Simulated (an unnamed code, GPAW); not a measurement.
An unnamed-code input for a self-consistent single point of BaIn4 (I4/mmm, 5 atoms in the cell) (DFT, PBEsol, plane waves, PAW files made with PBE):

Unnamed-code input:
```yaml
crystal:
  lattice:
    - [-2.57318400, 2.57318400, 6.17382500]
    - [2.57318400, -2.57318400, 6.17382500]
    - [2.57318400, 2.57318400, -6.17382500]
  atoms:
    - { symbol: Ba, position: [0.00000000, 0.00000000, 0.00000000] }
    - { symbol: In, position: [0.75000000, 0.25000000, 0.50000000] }
    - { symbol: In, position: [0.25000000, 0.75000000, 0.50000000] }
    - { symbol: In, position: [0.61779000, 0.61779000, 0.00000000] }
    - { symbol: In, position: [0.38221000, 0.38221000, 0.00000000] }
kpoints:
  mp_grid: { grid: [5, 5, 5] }
hamiltonian:
  xc: pbesol
  pseudopotentials: { paw: { folder: ./paw }, kind: paw }
scf:
  occupations: { method: gaussian, width: 0.02 Ry }
output:
  forces: true
  eigenvalues: true
  stress: true
```

Translate this input to GPAW.

This is the input that was run; spellings and numerical settings could be chosen otherwise.

```python
from ase import Atoms
from ase.units import GPa
from gpaw import GPAW, PW

atoms = Atoms(['Ba', 'In', 'In', 'In', 'In'],
              cell=[[-2.573184, 2.573184, 6.173825],
                    [2.573184, -2.573184, 6.173825],
                    [2.573184, 2.573184, -6.173825]],
              scaled_positions=[[0.000000, 0.000000, 0.000000],
                                [0.750000, 0.250000, 0.500000],
                                [0.250000, 0.750000, 0.500000],
                                [0.617790, 0.617790, 0.000000],
                                [0.382210, 0.382210, 0.000000]],
              pbc=True)

calc = GPAW(mode=PW(600),
            xc='PBEsol',
            kpts=(5, 5, 5),
            occupations={'name': 'methfessel-paxton', 'width': 0.272, 'order': 0},
            nbands=-11,
            convergence={'forces': 0.001},
            symmetry={'symmorphic': False, 'tolerance': 0.0005},
            maxiter=150)

atoms.calc = calc

energy = atoms.get_potential_energy()
print('Energy (eV):', round(energy, 6))
forces = atoms.get_forces()
print('Forces (eV/Ang):')
print(forces.round(5))
stress = atoms.get_stress()
print('Stress (GPa, Voigt):', (stress / GPa).round(4))
```

Basis settings and potentials, where a program has them, do not carry over. This input uses DFT PBEsol, plane waves, GPAW PAW datasets PBEsol (made by gpaw-setup). The width in Ry is rounded to four decimals.

The starting cell comes from a database of computed structures (which also holds hypothetical and non-ambient phases and stackings), without a prior relaxation at this level. Its lattice was rescaled by a random factor within 2.5 % of one.
